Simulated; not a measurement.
Base system: YN in the rock salt structure (space group Fm-3m, No. 225; a = 4.9060 Å). Axes: x, y, z lie along the cube axes.

The values are results of DFT with PBE, PAW potentials and a 420 eV plane-wave cutoff, no spin-orbit coupling, earlier PAW set, not measurements.

Modification: biaxial strain +2.24 %, plane normal [001], relaxed out of plane (Cartesian); in-plane vectors clamped, the third vector and the atoms free.

Question: How does this affect the hole mass?

Answer: The hole mass amounts to 0.17 mₑ out of plane, 1.1 mₑ in plane (at Γ).

Question: What does the calculation give for the ratio −ε⊥/ε∥ after the change?

Answer: The ratio −ε⊥/ε∥ comes out as 0.50.

The levels and masses belong to the bands next to the band gap. Effective masses come from finite differences of ±0.01 Å⁻¹. Stability against distortions was not tested.
